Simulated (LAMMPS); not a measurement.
Consider Au (fcc), a cell 115 Å long along the (110) normal (4800 atoms) with 60 % of it melted and the whole then held at 940 K and zero normal pressure in molecular dynamics.

Computed with classical MD, pair style meam, file library.meam (library.meam-Au) (LAMMPS).

Q: Estimate the direction, the interface speed (growth positive) for this model.

A: direction: the crystal grows; interface speed (growth positive): 17.2 ± 0.4 m/s.

Caution: the potential MEAM library.meam-Au is a first-neighbour MEAM set with a 4 Å cutoff, used here without a parameter file and away from the static properties it was fitted to.
